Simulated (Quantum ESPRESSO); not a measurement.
## Relaxation of cell and atoms of ZnAg (Pm-3m, 2 atoms in the cell) at several settings

```
ZnAg
1.0
    3.13857     0.00000     0.00000
    0.00000     3.13857     0.00000
    0.00000     0.00000     3.13857
Zn Ag
1 1
Direct
  0.50000   0.50000   0.50000
  0.00000   0.00000   0.00000
```

Base: LDA (PZ), GBRV 1.5 ultrasoft (LDA) pseudopotentials in Quantum ESPRESSO. Its settings: ecutwfc = 50 Ry; ecutrho = 400 Ry; occupations = smearing; smearing = gauss; degauss = 0.0073499 Ry; potentials = {Zn: zn_lda_v1.uspp.F.UPF, Ag: ag_lda_v1.4.uspp.F.UPF}; K_POINTS = automatic 11 11 11 0 0 0; conv_thr = 1e-10 Ry. Starting volume 15.46 Å³ per atom.

Each line gives the change from the base single point and the result:

- calculation: scf → vc-relax; tprnfor: true → default; tstress: true → default: pressure -0.20 GPa; final cell a = 3.0753 Å, b = 3.0753 Å, c = 3.0753 Å, α = 90.00°, β = 90.00°, γ = 90.00°; final volume per atom 14.54 Å³; relaxation steps 3; free energy against the base single point -19.3 meV/atom.
- calculation: scf → vc-relax; tprnfor: true → default; tstress: true → default; ecutwfc: 50 Ry → 70 Ry; ecutrho: 400 Ry → 560 Ry: pressure -0.26 GPa; final cell a = b = c = 3.0696 Å, α = β = γ = 90.00°; final volume per atom 14.46 Å³; relaxation steps 3; free energy against the base single point -54.9 meV/atom, most of which comes from the higher cutoff and not from the relaxation.

The pressures are those of the last single point, which resets the plane-wave basis for the final cell. What is left of them comes mainly from this reset.

The starting cell comes from a database of computed structures (which also holds hypothetical and non-ambient phases and stackings), without a prior relaxation at this level. Its lattice was rescaled by a random factor within 2.5 % of one.

Left out of this page: 1 run of the series held back from this collection.
